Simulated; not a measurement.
A (0001) superlattice of 6 layers of ZnSe and 6 of CdSe (both in the wurtzite type), in-plane lattice that of ZnSe; the cell holds Zn6Se12Cd6 (ZnSe held in this type, which need not be the stable form). The layers are 19.9 Å (ZnSe) and 22.9 Å (CdSe) thick, and the averaged potential energy of an electron has a slope of +2.6 MV/cm × e in ZnSe.

These are PBE (plane waves to 420 eV, PAW) values and carry that method's errors. Spin–orbit coupling is left out. Its k-point mesh 9×9×1, Fermi–Dirac width 0.01 eV.

Q: What slope does periodicity ask of CdSe, and what drop builds up across ZnSe?

A: The potential must return over a period, so the slope in CdSe is −(+2.6) × 19.9 / 22.9 = -2.3 MV/cm × e if the steps at the two interfaces cancel; the supercell shows -2.2. The drop across ZnSe is 0.52 eV.
